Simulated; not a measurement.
Start of a relaxation of a bare NiAl wire along [100], square section, 13 atoms a period:

```xyz
13
Lattice="17.0000 0.0000 0.0000 0.0000 17.0000 0.0000 0.0000 0.0000 2.8900" Properties=species:S:1:pos:R:3 pbc="T T T"
Ni     5.6100     5.6100     0.0000
Ni     5.6100     8.5000     0.0000
Ni     5.6100    11.3900     0.0000
Al     7.0550     7.0550     1.4450
Al     7.0550     9.9450     1.4450
Ni     8.5000     5.6100     0.0000
Ni     8.5000     8.5000     0.0000
Ni     8.5000    11.3900     0.0000
Al     9.9450     7.0550     1.4450
Al     9.9450     9.9450     1.4450
Ni    11.3900     5.6100     0.0000
Ni    11.3900     8.5000     0.0000
Ni    11.3900    11.3900     0.0000
```

These are PBE (plane waves to 420 eV, PAW) values and carry that method's errors. Mesh 1×1×22. No spin polarisation, so a magnetic state wasn't tested. One-dimensional cell, images about 11 Å apart. An idealised model, cut from the bulk lattice. Fermi–Dirac width 0.05 eV. Atoms and the period are free.

What does it relax into, and how much energy is released?

The free energy falls by 1.511 eV a period.

```xyz
13
Lattice="17.0000 0.0000 0.0000 0.0000 17.0000 0.0000 0.0000 0.0000 2.6605" Properties=species:S:1:pos:R:3 pbc="T T T"
Ni     5.7360     5.7360     0.0000
Ni     5.6182     8.5000     0.0000
Ni     5.7360    11.2640     0.0000
Al     7.0525     7.0525     1.3302
Al     7.0525     9.9475     1.3302
Ni     8.5000     5.6182     0.0000
Ni     8.5000     8.5000     0.0000
Ni     8.5000    11.3818     0.0000
Al     9.9475     7.0525     1.3302
Al     9.9475     9.9475     1.3302
Ni    11.2640     5.7360     0.0000
Ni    11.3818     8.5000     0.0000
Ni    11.2640    11.2640     0.0000
```
